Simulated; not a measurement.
Given:

```xyz
10
Lattice="0.0000 3.9795 3.9795 3.9795 0.0000 3.9795 3.9795 3.9795 0.0000" Properties=species:S:1:pos:R:3 pbc="T T T"
Ba     0.0000     0.0000     0.0000
Sr     3.9795     3.9795     3.9795
Ti     1.9898     1.9898     1.9898
Ti     5.9693     5.9693     5.9693
O      0.0000     1.9898     1.9898
O      3.9795     1.9898     1.9898
O      1.9898     1.9898     0.0000
O      1.9898     1.9898     3.9795
O      1.9898     0.0000     1.9898
O      1.9898     3.9795     1.9898
```

No spin polarisation.

Calculations: PBE, no spin-orbit coupling. Settings: 7×7×7 k-points, 0.05 eV Fermi–Dirac smearing.

Question: What is the computed band gap?

Answer: 1.81 eV.

Question: What gap character (in this cell's own zone, which can be folded) does the calculation give?

Answer: Direct at Γ.

Each x is one ordered arrangement in a small cell, which overstates ordering effects compared with a random alloy. Relaxations can't break the symmetry they start with, and stability was not tested. No spin polarisation for BaSrTi2O6.
